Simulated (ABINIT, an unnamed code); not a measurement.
An ABINIT input for a self-consistent single point of SrGe2Ir2 (I4/mmm, 5 atoms in the cell) (DFT, PBEsol, plane waves, norm-conserving pseudopotentials (PseudoDojo nc-sr-04 PBEsol standard)):

```
# Sr(GeIr)2, PseudoDojo nc-sr-04 PBEsol standard
pp_dirpath "./"
pseudos "Sr.upf, Ge.upf, Ir.upf"
acell 3*1.0
rprim
        -3.9724594270    3.9724594270   10.2059761621
         3.9724594270   -3.9724594270   10.2059761621
         3.9724594270    3.9724594270  -10.2059761621
natom 5
ntypat 3
znucl 38 32 77
typat 1 2 2 3 3
xred
         0.0000000000    0.0000000000    0.0000000000
         0.3687100000    0.3687100000    0.0000000000
         0.6312900000    0.6312900000    0.0000000000
         0.2500000000    0.7500000000    0.5000000000
         0.7500000000    0.2500000000    0.5000000000
ecut 39
occopt 7
tsmear 0.136 eV
nband 46
kptopt 1
ngkpt 7 7 7
nshiftk 1
shiftk 0 0 0
nstep 80
toldfe 1.0e-09
prtwf 0
prtden 0
enunit 1
```

Question: Give the unnamed-code input for the same structure, mesh, smearing and functional.

Answer: This is the input that was run; spellings and numerical settings could be chosen otherwise.

Unnamed-code input:
```yaml
# Sr(GeIr)2
crystal:
  lattice:
    - [-2.102135, 2.102135, 5.400770]
    - [2.102135, -2.102135, 5.400770]
    - [2.102135, 2.102135, -5.400770]
  atoms:
    - { symbol: Sr, position: [0.000000, 0.000000, 0.000000] }
    - { symbol: Ge, position: [0.368710, 0.368710, 0.000000] }
    - { symbol: Ge, position: [0.631290, 0.631290, 0.000000] }
    - { symbol: Ir, position: [0.250000, 0.750000, 0.500000] }
    - { symbol: Ir, position: [0.750000, 0.250000, 0.500000] }
basis:
  ecutwfc: 420.0
kpoints:
  mp_grid: { grid: [7, 7, 7] }
hamiltonian:
  xc: pbesol
  pseudopotentials: { paw: { folder: ./paw }, kind: paw }
scf:
  occupations: { method: gaussian, width: 0.136 }
output:
  forces: true
  eigenvalues: true
  stress: true
```

Basis, cutoffs, solver keys and any potentials are the target program's own. This input uses DFT, PBEsol, plane waves, PAW files made with PBE.

The starting cell comes from a database of computed structures (which also holds hypothetical and non-ambient phases and stackings), without a prior relaxation at this level.
